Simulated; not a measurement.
# Al: strain along the normal

Al (fcc, Fm-3m, 16.186 Å³/atom at rest) under an equal strain ε in the (001) plane with the normal axis free, as in a coherent film. PBEsol in a plane-wave DFT program (PAW, default set), 420 eV, 28×28×28 Γ-centred mesh, Fermi-Dirac smearing 0.10 eV; ions are relaxed within the symmetry of each cell.

Here s stands for strain and y for normal strain.

| strain (%) | normal strain (%) |
|---|---|
| -3.00 | ? |
| -1.50 | 1.75 |
| -1.00 | 1.18 |
| -0.50 | 0.59 |
| 0.00 | 0.00 |
| 0.50 | -0.60 |
| 1.00 | -1.13 |
| 1.50 | -1.61 |

Fit y against s with a straight line, and predict the withheld value at s = -3.00.

Means: s 0, y 0.026. About the means, the sum of products is -7.9450 and the sum of squares of s is 7.0000; the slope is their ratio. Least squares gives y = 0.026 - 1.1350·s. Residuals (row less fit): 0.021, 0.019, -0.004, -0.026, -0.058, -0.021, 0.067; standard error 0.044 (degrees of freedom: 5). The slope, -1.14 ± 0.02, is the elastic response of the normal axis, −2C12/C11 for this plane. At the withheld row, y = 0.026 - 1.1350 × (-3.0) = 3.431%. The calculation gives 3.26%, 0.171% below the prediction (3.5 % of the range of y with the withheld value included). The row lies outside the fitted rows, so this is an extrapolation. From the scatter of the fitted rows alone, a prediction at this place has a standard error of 0.069%, so the miss is 2.5 times that.

One order more doesn't follow all runs of the series either: the slope changes along it. In a metal these values are sensitive to mesh and smearing; energies are taken to zero smearing, stresses follow the free energy. Rows are the converged runs of the series near zero and its far end; series whose fitted rows scatter by over a few per cent of the range, as at a crossing or softening among them, aren't shown in this form. Most that stay on the fit to the last digits aren't either.
